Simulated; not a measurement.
## A computed series for PbI2: response to strain

The parent structure is PbI$_{2}$ in the CdI2 type structure (space group P-3m1, No. 164; a = 4.559 Å, c = 6.973 Å). Axes: x lies along a and z along c of the hexagonal cell.

Strains are applied to the cell and any free atomic positions relax; under biaxial strain the out-of-plane vector relaxes too.

The values are results of PBE-D3(BJ), no spin-orbit coupling, not measurements.

Computed cases, in order: biaxial strain −0.64 %, plane normal [001], relaxed out of plane; the unstrained base; biaxial strain +3.91 %, plane normal [001], relaxed out of plane; biaxial strain +4.47 %, plane normal [001], relaxed out of plane.

Task: Between which two neighbouring cases does the gap turn between direct and indirect?

Result: Between the unstrained base (2.18 eV, direct at A) and biaxial strain +3.91 %, plane normal [001], relaxed out of plane (2.04 eV, indirect, H → A). The whole series: biaxial strain −0.64 %, plane normal [001], relaxed out of plane: 2.19 eV, direct at A; the unstrained base: 2.18 eV, direct at A; biaxial strain +3.91 %, plane normal [001], relaxed out of plane: 2.04 eV, indirect, H → A; biaxial strain +4.47 %, plane normal [001], relaxed out of plane: 2.00 eV, indirect, H → A.

With I and Pb present, leaving out spin-orbit coupling can change the band edges. No phonon test of stability was made.
